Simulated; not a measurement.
**A computed series for WS2: element substitutions**

The reference is WS₂ in the 2H-MoS2 type structure (space group P6_3/mmc, No. 194; a = 3.1149 Å, c = 11.7733 Å; layered, stacked along the Cartesian z axis).

Each row replaces one element on all its sites; cell and atoms are relaxed.

Levels (PAW, earlier PAW set): PBEsol-D3(BJ) (420 eV, no spin-orbit coupling); r2SCAN (500 eV, no SOC); PBEsol+SOC (420 eV, spin-orbit coupling included).

Band gaps by level, all at the geometries relaxed with PBEsol-D3(BJ):

```
case    PBEsol-D3(BJ)   r2SCAN  PBEsol+SOC
------  -------------  -------  ----------
base          0.66 eV  0.81 eV     0.62 eV
W → Mo        0.52 eV  0.68 eV     0.52 eV
S → Cl           zero     zero        zero
W → Re           zero     zero        zero
```

Single points use the geometry relaxed with PBEsol-D3(BJ). The spin-orbit shifts are approximate. With W present, leaving out spin-orbit coupling can change the band edges. Whether these cells are dynamically stable was not tested. As relaxed here, WCl2 and ReS2 are hypothetical phases, not in the database extracts checked. No Hubbard U is applied, and correlation can decide whether such a compound is a metal. The runs without spin-orbit coupling are not spin-polarised. WCl2 and ReS2 have a high density of states at the Fermi level and may be magnetic at this level.
